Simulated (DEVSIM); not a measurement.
Device: abrupt In0.49Ga0.51P n-p junction, at 300 K.

| layer (left to right) | material | thickness (μm) | Nd (cm⁻³) | Na (cm⁻³) | τn (s) | τp (s) |
|---|---|---|---|---|---|---|
| 1 | In0.49Ga0.51P | 0.790 | 5.7e16 | - | 1.7e-9 | 1.7e-9 |
| 2 | In0.49Ga0.51P | 0.310 | - | 7.3e14 | 1.7e-9 | 1.7e-9 |

Left contact: ohmic. Right contact: ohmic. Voltage is applied to the left contact. Recombination: SRH at mid-gap. Mobility is constant in doping. Where it depends on doping, it is μmin + (μ − μmin)/(1 + (N/Nref)^α).

This is a model device: material constants are rounded textbook-type values typed into the input, and sizes, dopings and lifetimes were drawn at random. Values at 300 K; Nc and Nv go as T^1.5, mobilities as T to minus their exponent, the gap by Varshni's rule with the affinity fixed. The table also holds parameters that only a changed run uses.

```tsv
parameter	In0.49Ga0.51P
gap (eV)	1.89
affinity (eV)	4
permittivity	11.8
Nc (cm⁻³)	9e17
Nv (cm⁻³)	1.3e19
μn (cm²/Vs)	1500
μp (cm²/Vs)	80
μn,min	400
μp,min	15
Nref,n	2e16
Nref,p	1.5e17
αn	0.7
αp	0.8
T exponent of μn	1.66
T exponent of μp	2
Cn (cm⁶/s)	3e-30
Cp (cm⁶/s)	3e-30
Varshni α (eV/K)	0.0005
Varshni β (K)	250
```

Model (solved in DEVSIM): 1D drift-diffusion, Boltzmann statistics, complete ionisation; no tunnelling, impact ionisation, image-force lowering or self-heating.

Base results: potential step across the device at zero bias (V) 1.566; dark forward voltage at 100 A/cm² (V) 1.418; dark forward voltage at 1 A/cm² (V) 1.269; largest field in the device at zero bias (V/cm) 47000.

Problem. What follows from this one change: thickness of layer 2 0.31 → 0.19 μm?

Solution. potential step across the device at zero bias little changed (1.566 V); dark forward voltage at 100 A/cm² 1.418 → 1.392 V; dark forward voltage at 1 A/cm² 1.269 → 1.252 V; largest field in the device at zero bias 47000 → 68000 V/cm.

Problem. What follows from this one change: temperature 300 → 450 K?

Solution. potential step across the device at zero bias 1.566 → 1.293 V; dark forward voltage at 100 A/cm² 1.418 → 1.079 V; dark forward voltage at 1 A/cm² 1.269 → 0.858 V; largest field in the device at zero bias 47000 → 40000 V/cm.
